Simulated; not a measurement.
**Worked sum: energy of the reaction between neutral defects in BN (zinc blende, F-43m)**

We look at the energy of the reaction between neutral defects in BN (zinc blende, F-43m). Reaction: cell B + 3 Be (hcp) → cell A + 3 B (R-3m). Negative: the products are lower in energy.

A: a supercell of 64 sites of BN (zinc blende, F-43m) with four times Be on a B site (4 N at 1.65 Å); the closest two of these centres are 4.4 Å apart, the farthest 4.4 Å; spin state with PBE: run without spin.

B: a supercell of 64 sites of BN (zinc blende, F-43m) with Be on a B site (4 N at 1.66 Å); an odd number of electrons; spin state with PBE: no moments.

Setting: static, neutral cells (PAW) whose structures rest at the PBE level. The program runs with its PAW set soft_1. Other levels take these structures. The lattices are those relaxed with PBE, so at other levels the solids can be strained, which adds to the spread. Larger cells are relaxed from a start prepared with the learned potential CHGNet, on a coarser mesh till forces fall under 0.03 eV/Å, which some starts already meet. A dispersion term (D3(BJ), or D4 for r2SCAN) was computed beside these levels and is taken off wherever the name lacks it. Space groups of crystals are read within 0.01 Å.

Total energies of the cells in eV, at zero smearing width. They compare only within one column; the weights balance every element.

```tsv
cell	atoms	weight	PBE	r2SCAN+D4
A: BN:4 Be_B	64	+1	-17091.04661	-17152.11616
B: BN:Be_B	64	−1	-17287.54894	-17348.95369
B (R-3m)	12	+1/4	-1870.99274	-1879.72404
Be (hcp)	2	−3/2	-185.52928	-186.76704
```

PBE: (-17091.04661) − (-17287.54894) + 1/4 × (-1870.99274) − 3/2 × (-185.52928) = 7.048 eV.

r2SCAN+D4: (-17152.11616) − (-17348.95369) + 1/4 × (-1879.72404) − 3/2 × (-186.76704) = 7.057 eV.

What follows from the PBE value: Per mole of the reaction as written, 7.048 eV × 96.485 = 680.0 kJ.
